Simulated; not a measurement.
## A computed series for MoTe2: response to strain

Take MoTe$_{2}$ (space group P6_3/mmc, No. 194; a = 3.4340 Å, c = 13.3294 Å; layered, stacked along the Cartesian z axis) as the base. Axes: x lies along a and z along c of the hexagonal cell.

Strains are applied to the cell and any free atomic positions relax.

All numbers come from DFT with PBEsol-D3(BJ), PAW potentials and a 420 eV plane-wave cutoff, scalar-relativistic without spin-orbit coupling.

Notes on the quantities. energy relative to the base: free energy F.

| change | smallest direct gap | energy relative to the base | electron mass | band gap |
|---|---|---|---|---|
| base | 0.79 eV | 0 meV/atom | – | 0.33 eV |
| uniaxial strain ε_xx = −3.00 % | 0.64 eV | +11 meV/atom | 0.29 mₑ along x, 0.51 mₑ along y, 0.31 mₑ along z (off the special points) | 0.11 eV |
| uniaxial strain ε_xx = −2.40 % | 0.67 eV | +6.9 meV/atom | 0.29 mₑ along x, 0.51 mₑ along y, 0.32 mₑ along z (off the special points) | 0.21 eV |
| uniaxial strain ε_xx = −1.80 % | ___ | ___ | 0.30 mₑ along x, 0.52 mₑ along y, 0.33 mₑ along z (off the special points) | 0.27 eV |

**Question.** Complete the table.

**Answer.** 
- uniaxial strain ε_xx = −1.80 %, smallest direct gap: 0.70 eV
- uniaxial strain ε_xx = −1.80 %, energy relative to the base: +3.8 meV/atom

Spin-orbit coupling, missing from the scalar runs, can matter with Te. Masses are band curvatures over ±0.01 Å⁻¹ around the edge. No phonon test of stability was made. The zero or small gap of MoTe2 under uniaxial strain ε_xx = −3.00 %, MoTe2 under uniaxial strain ε_xx = −2.40 % and MoTe2 under uniaxial strain ε_xx = −1.80 % can change with the level of theory. k-point labels follow each cell's own Brillouin zone.
